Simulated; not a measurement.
Ca (Fm-3m), PBEsol, DFPT electron-phonon coupling, linearised Boltzmann equation: Condition of this run: hydrostatic pressure 2 GPa (the target of the relaxation). phonon-limited resistivity 15.2 μΩ·cm at 300 K, 18.5 μΩ·cm at 400 K.

### Question
What is the classical skin depth at 100 GHz (nonmagnetic, μ₀ = 1.257×10⁻⁶ H/m)?

### Answer
δ = √(ρ/(π f μ₀)) = 621 nm.

### Question
What temperature coefficient of resistance follows, and how does it compare with 1/T?

### Answer
(ρ₄₀₀ − ρ₃₀₀)/(100 K × ρ₃₀₀) = 2.17×10⁻³ K⁻¹, against 1/T = 3.33×10⁻³ K⁻¹ for a resistivity proportional to T. It lies lower, likely because thermal smearing samples bands that change quickly near the Fermi level.

A metal at this level (no band gap). Only scattering by harmonic phonons is included (no impurities, grain boundaries, electron-electron scattering or thermal expansion). Spin-orbit coupling is left out. The resistivity comes out several times higher than that measured for calcium at room temperature and ambient pressure, so it and the skin depth are no guide to the real metal. Halving the electron mesh (28x28x28) moves the resistivity by up to 2 % at 300 K, but the coupling strength λ by 19 %. Smearing 0.20 eV; phonons on a 5x5x5 q mesh, which this run doesn't test.
